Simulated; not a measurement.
SnSe (model structure, started from the GeS type, Pnma, No. 62, 8 atoms in the cell)

Computed with r²SCAN (plane waves, PAW).

Run with plane-wave cutoff 560 eV, 4×8×8 k mesh (along the axes of the cell as run), Fermi–Dirac smearing 0.01 eV, scalar-relativistic PAW data made under PBE.

Cell (relaxed at this level):

```cif
data_Se4Sn4
_chemical_formula_sum 'Sn4 Se4'
_space_group_name_H-M_alt 'Pnma'
_space_group_IT_number 62
_space_group_name_Hall '-P 2ac 2n'
_cell_length_a 11.67331
_cell_length_b 4.12276
_cell_length_c 4.70173
_cell_angle_alpha 90.000
_cell_angle_beta 90.000
_cell_angle_gamma 90.000
loop_
_atom_site_label
_atom_site_type_symbol
_atom_site_symmetry_multiplicity
_atom_site_Wyckoff_symbol
_atom_site_fract_x
_atom_site_fract_y
_atom_site_fract_z
_atom_site_occupancy
Sn1 Sn 4 c 0.11992 0.25000 0.12522 1
Se1 Se 4 c 0.35208 0.25000 0.01218 1
```

```yaml
band_gap: 1.12 eV (on the SCF k mesh)
bulk_modulus: 22.0 GPa
```

Note: the bulk modulus is −V dP/dV from two relaxed cells at ±2 % in volume.

Spin–orbit coupling is not included.

Computed values are for the static lattice.

A model structure was made by putting elements into a prototype or built by hand; here it ended with the formula and space group of a phase in our tables.
